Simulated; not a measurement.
A stack in vacuum: In-slab (1×1) on MoSSe (1×1), started at parallel, shifted by (2/3,1/3) (MoSSe trigonal-prismatic (1H); facing In atop Se, held by symmetry; layers strained to one cell; the In-slab is a thin film of close-packed indium planes stacked ABCA as in fcc, not cut from indium's own tetragonal crystal); the local minimum reached from a spacing of 2.9 Å, and another start can end elsewhere.

Calculation: PBE+D3(BJ) (plane waves to 420 eV, PAW). Spin–orbit coupling is left out; the runs are not spin-polarised. Its k-point mesh 15×15×1, Fermi–Dirac width 0.05 eV. A dipole correction is on.

Problem. Predict its spacing, binding and band alignment.

Solution. 
| Item | Result |
|---|---|
| gap between facing atomic planes | 3.19 Å |
| step of the vacuum level across the stack (top less bottom) | -1.00 eV |
| in-plane strain of In-slab against the same thin slab relaxed alone | -2.8 % |
| interaction energy of the frozen layers | -35.0 meV/Å² |
| interaction energy without the D3 term at this geometry | +0.1 meV/Å² |
| work functions of the lower and upper faces | 4.64 and 3.64 eV |
| electron and hole barriers of MoSSe, by shifting the isolated sheet's edges rigidly with the potential inside it | 0.29 and 1.38 eV |
| work function of the free In-slab face | 3.82 eV |
| electron barrier by the Schottky–Mott rule, from the layers frozen as in the stack | 0.27 eV |
